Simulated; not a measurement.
## L1₂ (Cu3Au-type) Pd3Fe: cohesive energy by level of theory

No measured value is used here.

| level (code) | value (eV/atom) | cell (Å³/atom) |
|---|---|---|
| LDA | 5.46 | 13.58 |
| PBE | 4.11 | 14.71 |
| r²SCAN+rVV10 | (withheld) | 14.21 |
| HSE06-D3(BJ) | 4.15 | 13.86 |
| Hartree–Fock | 0.68 | 16.50 |

### Question
Fill in the missing entries.

### Answer

- r²SCAN+rVV10, value (eV/atom): 4.72

Free atoms are spin-polarised, in the lowest state found; at levels without +SOC their spin–orbit coupling is left out. Spin-polarised runs: LDA (parallel moments), PBE (parallel moments), r²SCAN+rVV10 (parallel moments), HSE06-D3(BJ) (parallel moments), Hartree–Fock (parallel moments). HSE06-D3(BJ), Hartree–Fock: the free atom's electronic state is in doubt. Hartree–Fock: the cell is over a tenth larger than the published one: the level's own overestimate first of all, though another phase or state, or a fault of the published cell, is possible. Each level is taken at its own relaxed cell. Cutoffs and k meshes differ between the levels. The program's density-functional and Hartree–Fock values are scalar-relativistic unless marked +SOC, with PAW data made under PBE.
